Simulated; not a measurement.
Results of PBE (PAW) for cubic perovskite RbCaF3 (cubic form, which distorts at low temperature).

Settings: plane-wave cutoff 520 eV, 8×8×8 k mesh, Fermi–Dirac smearing 0.01 eV, scalar-relativistic PAW data made under PBE.

Cell (relaxed at this level):

```
CELL_PARAMETERS angstrom
      4.51423     0.00000     0.00000
      0.00000     4.51423     0.00000
      0.00000     0.00000     4.51423
ATOMIC_POSITIONS crystal
  Rb 0.00000 0.00000 0.00000
  Ca 0.50000 0.50000 0.50000
  F  0.50000 0.00000 0.50000
  F  0.00000 0.50000 0.50000
  F  0.50000 0.50000 0.00000
```

Estimate the bulk modulus B0, band gap, smallest direct gap on the k points sampled and pressure derivative B′ of the bulk modulus that the calculation returns.


- bulk modulus B0 = 47.2 GPa
- band gap = 6.41 eV
- smallest direct gap on the k points sampled = 6.56 eV
- pressure derivative B′ of the bulk modulus = 4.6

Note: the relaxation could not lower the start's symmetry, so the cell can be a saddle point above a distorted one.

Spin–orbit coupling is not included.

Computed values are for the static lattice.
